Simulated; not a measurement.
Base system: Cs$_{2}$AgBiBr$_{6}$ (space group Fm-3m, No. 225; a = 11.187 Å). Axes: x, y, z lie along the cube axes.

Level of theory: PBEsol, PAW, 420 eV (no SOC).

It is then changed as follows: an isotropic linear strain of +3.00 %; the atoms relax in the strained cell.

Problem. Predict the stress tensor and what it implies for the stiffness.

Solution. Stress of the strained cell less that of the base (GPa, compression positive):
```
  -1.82    0.00    0.00
   0.00   -1.82    0.00
   0.00    0.00   -1.82
```

Then B = −ΔP/(ΔV/V₀) with ΔV/V₀ = 0.0927 gives secant stiffness values (nonlinear terms included at this strain): B ≈ 20 GPa.

As a check, the harmonic strain energy −½ V₀ Δσ:ε is 18 meV/atom; the computed energy rise is 21 meV/atom.

Whether these cells are dynamically stable was not tested.
